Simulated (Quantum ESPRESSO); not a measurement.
**Convergence study of the k-point mesh for Sc (P-3m1, 2 atoms in the cell)**

```yaml
crystal:
  lattice:
    - [1.65996, -2.87514, 0.00000]
    - [1.65996, 2.87514, 0.00000]
    - [0.00000, 0.00000, 5.28581]
  atoms:
    - { symbol: Sc, position: [0.33333, 0.66667, 0.25946] }
    - { symbol: Sc, position: [0.66667, 0.33333, 0.75000] }
```

Computed with PBE, GBRV 1.5 ultrasoft (PBE) pseudopotentials (plane waves; Quantum ESPRESSO).

Base settings: ecutwfc = 50 Ry; ecutrho = 400 Ry; occupations = smearing; smearing = fermi-dirac; degauss = 0.0073499 Ry; potentials = {Sc: sc_pbe_v1.uspp.F.UPF}; K_POINTS = automatic 5 5 3 0 0 0; conv_thr = 1e-10 Ry; mixing_beta = 0.7.

The second cell is the first with its lattice scaled by 0.98.

Only quantities that move along the ladder and can be compared are tabulated.

The count of work is k-points × plane waves × bands × iterations; it is no time. Core times come from one kind of shared machine, to one figure; runs under 30 s give none.

The starting cell has typed, rounded lattice constants, without a prior relaxation at this level. Its lattice was rescaled by up to half a per cent. One atom was moved a little off its site on purpose. Without a gap this mesh is coarse (it stands for a supercell whose shortest vector is 16 Å).

| K_POINTS | free energy less the last step's (meV/atom) | energy of the compressed cell less the first (meV/atom) | pressure (GPa) | largest difference of a force vector from the last step's (eV/Å) | count of work / last | core time / last (rough) |
|---|---|---|---|---|---|---|
| automatic 2 2 1 0 0 0 | -326.83 | -71.71 | -8.30 | 0.025 | 0.0024 | – |
| automatic 2 2 2 0 0 0 | -274.35 | -53.22 | -6.82 | 0.012 | 0.0048 | – |
| automatic 3 3 2 0 0 0 | 71.99 | 1.43 | -1.38 | 0.006 | 0.0072 | – |
| automatic 5 5 3 0 0 0 | 10.27 | 8.75 | -0.72 | 0.001 | 0.016 | – |
| automatic 6 6 4 0 0 0 | -1.59 | 5.11 | -1.07 | 0.003 | 0.029 | – |
| automatic 10 10 6 0 0 0 | 0.09 | 5.94 | -0.99 | 0.001 | 0.079 | – |
| automatic 12 12 7 0 0 0 | -0.09 | 5.91 | -0.99 | 0.000 | 0.15 | 0.2 |
| automatic 15 15 8 0 0 0 | 0.00 | 5.92 | -0.99 | 0.000 | 0.25 | 0.3 |
| automatic 18 18 10 0 0 0 | 0.00 | 5.92 | -0.99 | 0.000 | 0.36 | 0.4 |
| automatic 25 25 14 0 0 0 | 0.00 | 5.92 | -0.99 | 0.000 | 1.0 | 1 |

Coarsest K_POINTS that holds the pressure within 0.1 GPa of the last step, with all finer ones: automatic 6 6 4 0 0 0, at 0.029 of the last step's count of work; the step before is off by 0.28 GPa.

Coarsest K_POINTS that holds the forces within 0.01 eV/Å of the last step, with all finer ones: automatic 3 3 2 0 0 0, at 0.0072 of the last step's count of work; the step before is off by 0.012 eV/Å.

Coarsest K_POINTS that holds the energy of the compressed cell less the first within 0.2 meV/atom of the last step, with all finer ones: automatic 10 10 6 0 0 0, at 0.079 of the last step's count of work; the step before is off by 0.82 meV/atom.

The energy difference between the two cells stays within 1 meV/atom of the last step's from automatic 6 6 4 0 0 0 on, the total only from automatic 10 10 6 0 0 0 on: much of the error is common to both cells and cancels.
